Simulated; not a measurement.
Consider the surface energy of the Al(111) slab, the mean of its two faces. Reaction: 10 Al (fcc) → cell A.

A: a slab of Al (fcc, Fm-3m) cut along (111), 10 atoms, hexagonal cell of 2.86 Å (7.1 Å²), symmetry P-3m1, 21.0 Å thick under 16 Å of vacuum, in-plane vectors held at the crystal's; planes from bottom to top: Al × 10; all atoms within 0.5 Å of the crystal's sites, so no reconstruction; spin state with PBE: run without spin.

Method: PAW, neutral cells at 0 K with nuclei at rest, on structures from PBE. The program runs with its default PAW set. Other levels take these structures. The lattices are those relaxed with PBE, so at other levels the solids can be strained, which can shift their surface energies. A dispersion term was computed beside PBE (D3(BJ)) and r2SCAN (D4) and is taken off here; the other levels ran without one.

Measured surface energy, not of this face alone: 1.14 J/m² (liquid surface tension extrapolated to 0 K by a phenomenological method; average over faces; as tabulated in Patra and co-workers, 2017, arXiv:1702.08515). It is no value for one ideal face, so it sets the scale and ranks no level.

What do the levels (PBE, LDA, PBEsol, RPBE, r2SCAN) give beside the measured value?


```tsv
Method	computed (J/m²)	computed less measured
PBE	0.80	-0.34
LDA	0.96	-0.18
PBEsol	0.94	-0.20
RPBE	0.72	-0.42
r2SCAN	0.91	-0.23
```

The levels span 0.24 J/m², from RPBE (0.72) to LDA (0.96).
